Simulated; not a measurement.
Start from SnO$_{2}$ in the rutile structure (space group P4_2/mnm, No. 136; a = 4.8275 Å, c = 3.2382 Å). Axes: x, y, z lie along a, b, c of the conventional cell.

Level of theory: plane-wave PAW DFT at the PBE level (unnamed code 420 eV), no SOC.

Strains are applied to the cell and any free atomic positions relax; under stress the whole cell relaxes.

One change was made to it. Results:

| quantity | base | after |
|---|---|---|
| shortest interatomic distance | 2.089 Å | 2.089 Å |
| energy relative to the base (free energy F) | 0 meV/atom | +0.1 meV/atom |

Task: Which of these changes matches the shifts?
(A) isotropic strain −0.92 %
(B) uniaxial strain ε_zz = −2.69 %
(C) uniaxial stress, 0.5 GPa tension along x

Result: C, uniaxial stress, 0.5 GPa tension along x. For comparison, the energy relative to the base in the other runs: uniaxial strain ε_zz = −2.69 % gives +11 meV/atom; isotropic strain −0.92 % gives +5.5 meV/atom.

Beyond what the load breaks, stability against distortions was not tested.
